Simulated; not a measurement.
**Bader charge of Bi (e) in related cells**

Cell A: Bi (R-3m), 2 atoms in the cell, k-point mesh 16×16×16 on the run's own vectors. Conventional cell: a = b = 4.5322 Å, c = 11.6524 Å, α = β = 90.00°, γ = 120.00°.

Cell B: BiClO (P4/nmm), 6 atoms in the cell, k-point mesh 10×10×6 on the run's own vectors. Conventional cell: a = 3.906 Å, b = 3.906 Å, c = 7.351 Å, α = 90.00°, β = 90.00°, γ = 90.00°.

All numbers come from an electronic-structure code, plane waves with PAW, the program's default PAW set, cutoff 420 eV, 500 eV for r2SCAN. The structures are at rest with PBE+D3(BJ); other levels are single points on them. HSE06 runs on coarser k-point meshes. Neutral cells; Fermi-Dirac smearing of at most 0.10 eV in the solids, energies taken to zero width. The lattices are those relaxed with PBE+D3(BJ), so at other levels the solids can be strained, which adds to the spread. Cells are local rest points, mostly with their start's symmetry. Spin-orbit coupling is left out. A dispersion term ran beside these levels; it doesn't touch the electrons. Electrons of density maxima off the nuclei are shared among the atoms. Mean over the atoms, with the range where they differ; positive means electrons lost.

```
cell   PBE  r2SCAN  HSE06
----  ----  ------  -----
A     0.00    0.00   0.00
B     1.85    1.94   1.97
```

With PBE the value of B exceeds that of A by 1.85 e. With r2SCAN the value of B exceeds that of A by 1.94 e. With HSE06 the value of B exceeds that of A by 1.97 e.
